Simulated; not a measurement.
Structure of amorphous In$_{9}$Ga$_{9}$Zn$_{9}$O$_{37}$Li$_{2}$ (periodic cell):

```
Ga9In9Li2Zn9O37
1.0
    9.22839    -0.18758     0.20678
   -0.18758     9.50917     0.06317
    0.20678     0.06317     9.33502
In Ga Zn O Li
9 9 9 37 2
Direct
  0.28468   0.37683   0.86622
  0.31626   0.12401   0.09157
  0.24339   0.92637   0.82027
  0.32850   0.61316   0.59927
  0.60997   0.83199   0.64641
  0.80946   0.62829   0.14875
  0.03269   0.18090   0.31299
  0.04991   0.37587   0.60986
  0.71633   0.44251   0.80589
  0.04865   0.59344   0.91912
  0.16601   0.55495   0.24456
  0.86423   0.84465   0.88434
  0.72069   0.18880   0.49703
  0.35187   0.78168   0.19009
  0.97033   0.00636   0.62062
  0.90420   0.66592   0.54108
  0.46168   0.05306   0.36596
  0.16255   0.85726   0.43764
  0.80095   0.90138   0.32656
  0.97337   0.20638   0.95641
  0.57235   0.61131   0.36271
  0.43737   0.21477   0.66135
  0.61405   0.91698   0.07955
  0.32705   0.33945   0.39368
  0.68388   0.26696   0.16287
  0.47683   0.48968   0.09128
  0.71424   0.11149   0.83980
  0.36593   0.87670   0.38265
  0.16660   0.97129   0.61465
  0.14598   0.76173   0.25615
  0.31071   0.61243   0.09220
  0.98964   0.96440   0.40585
  0.65402   0.23930   0.68967
  0.80757   0.69291   0.37177
  0.54250   0.09104   0.17433
  0.85017   0.82312   0.65712
  0.55605   0.74814   0.19204
  0.07401   0.10717   0.10060
  0.28683   0.37102   0.62162
  0.92898   0.19010   0.55765
  0.09744   0.39382   0.37201
  0.35060   0.54544   0.37235
  0.80417   0.20377   0.31095
  0.76239   0.27213   0.96372
  0.39812   0.79947   0.72619
  0.04654   0.36875   0.84326
  0.92363   0.04060   0.82045
  0.50765   0.48993   0.87337
  0.01220   0.53202   0.11245
  0.85917   0.49124   0.62424
  0.22346   0.58533   0.81232
  0.65308   0.98589   0.47284
  0.06197   0.80264   0.91606
  0.32062   0.33814   0.08293
  0.64583   0.46953   0.20486
  0.66148   0.90941   0.86815
  0.51114   0.22317   0.45875
  0.33294   0.14460   0.83587
  0.10814   0.68092   0.53652
  0.83121   0.85889   0.10871
  0.83449   0.62555   0.90830
  0.56345   0.62807   0.56931
  0.27265   0.14687   0.32684
  0.34063   0.91390   0.03440
  0.05056   0.88859   0.11318
  0.39219   0.66776   0.89644
```

Methods: PBE, scalar-relativistic without spin-orbit coupling; r2SCAN, scalar-relativistic without spin-orbit coupling; HSE06, scalar-relativistic without spin-orbit coupling. Neutral PBE cell, which sets geometry, pressure and energy: sampling: a 2×2×2 Γ-centred mesh; Fermi-Dirac width 0.02 eV; no spin polarisation. Exact exchange is cut at the faces of this 9 Å cell, which leaves hybrid gaps a finite-size error.

Preparation: random packing, a CHGNet melt and quench, and a DFT relaxation. O atoms were pushed apart during the dynamics, to hinder bonds among them. The hot cell started wider than the set density and was brought back towards it in steps. It is the lowest in DFT energy of 2 quenches. It is a model cell: composition and starting density were chosen by hand, and all elements were melted together. No dispersion term was used. Cooling ran many orders faster than in experiment, which tends to leave more defects and strain. A cell of this size samples the disorder only roughly. The volume was held where the preparation left it and the shape relaxed.

Give the pressure and the spacing of the highest filled and lowest empty levels.


* **Pressure on a 2×2×2 Γ-centred mesh**: 0.87 GPa
* **Largest force and stress component on that mesh (the relaxation ran on the zone centre alone)**: 0.08 eV/Å and 1.0 GPa
* **Gap on a 2×2×2 Γ-centred mesh (PBE)**: 0.87 eV
* **Gap at the zone centre (PBE)**: 0.92 eV
* **Gap at the zone centre (r2SCAN)**: 1.36 eV
* **Gap at the zone centre (HSE06)**: 2.47 eV
* **Distance between the nearest levels spread over more than a fifth of the atoms or a third of the atoms of their main element (six at least) (PBE, zone centre)**: 0.92 eV

At PBE and the zone centre, how localised are the states just below and above the Fermi level (participation number: the atoms over which a state spreads)?

The highest filled state is spread over 13.8 atoms' worth, largest on O42, with weights by element (charge in smoothed Voronoi cells) O 0.81, Zn 0.16, In 0.01. The lowest empty state is spread over 60.9 atoms' worth, largest on In5, with weights by element (charge in smoothed Voronoi cells) O 0.51, In 0.20, Zn 0.15.

Neighbours within In-In 3.12 Å, In-Ga 2.90 Å, In-Zn 2.90 Å, In-O 2.78 Å, In-Li 2.99 Å, Ga-Ga 2.68 Å, Ga-Zn 2.68 Å, Ga-O 2.40 Å, Ga-Li 2.77 Å, Zn-Zn 2.68 Å, Zn-O 2.40 Å, Zn-Li 2.77 Å, O-O 1.58 Å, O-Li 2.33 Å, Li-Li 2.86 Å count as bonded. Two cations that share two anions don't count as bonded, nor two that share one unless they lie closer than In-In 3.04 Å, In-Ga 2.82 Å, In-Zn 2.82 Å, In-Li 2.91 Å, Ga-Ga 2.61 Å, Ga-Zn 2.61 Å, Ga-Li 2.70 Å, Zn-Zn 2.61 Å, Zn-Li 2.70 Å, Li-Li 2.78 Å.

Added carriers, by the program with PBE, scalar-relativistic without spin-orbit coupling on the zone centre alone. Charged cells keep the cell fixed and stand in a uniform background, with no image correction, at a width of 0.01 eV; where the count is odd the moment is locked at 1 μB, unless the neutral cell bore moments. Each starts from the undistorted neutral geometry alone. PBE's self-interaction favours spread-out carriers, so it can miss traps that a hybrid finds.

What happens at PBE when the cell takes an extra electron and the atoms relax?

Relaxation lowers the charged cell by 0.01 eV. The largest moves are O54 0.02 Å, O43 0.01 Å, Ga11 0.01 Å, O48 0.01 Å. The level that holds the added charge spreads over 60.9 atoms' worth, most on In5 (weight 0.03): a carrier spread over the cell. No bond crosses its cut-off with a change of over 0.15 Å (metal-metal contacts aside). Made neutral again at that geometry, the cell lies +0.01 eV from the neutral start.

What happens at PBE when the cell takes a hole and the atoms relax?

Relaxation lowers the charged cell by 0.16 eV. The largest moves are O42 0.36 Å, Zn21 0.25 Å, Ga11 0.24 Å, O62 0.21 Å. The level that was emptied spreads over 10.8 atoms' worth, most on O42 (weight 0.19): a partly localised carrier. Bonds broken: Ga11-O42. Made neutral again at that geometry, the cell lies +0.25 eV from the neutral start (a closed shell was imposed there, with levels 0.31 eV apart, so this is an upper bound).
